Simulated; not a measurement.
The parent structure is Ti in the hcp (Mg type) structure (space group P6_3/mmc, No. 194; a = 2.901 Å, c = 4.591 Å).

Now apply this change: a fraction x = 0.25 of the Ti sites is given to Sc, ordered in a cell of 8 atoms (starting symmetry Pmmn) and fully relaxed.

The other end (x = 1) is Sc in the hcp (Mg type) structure (space group P6_3/mmc, No. 194): 23.65 Å³/atom, gap zero.

Levels (PAW): PBEsol (420 eV, scalar-relativistic without spin-orbit coupling); r2SCAN (500 eV, no spin-orbit coupling).

The geometry is relaxed with PBEsol.

```
Quantity           Value
---------------  -------
PBEsol pressure  0.0 GPa
```

With r2SCAN at the same geometry, the pressure goes from zero to 3.9 GPa.

Single points use the geometry relaxed with PBEsol. Their cutoffs differ, which shifts pressures a little. These are small ordered cells, not random alloys; other orderings at the same x differ. Whether these cells are dynamically stable was not tested. The final runs are not spin-polarised.
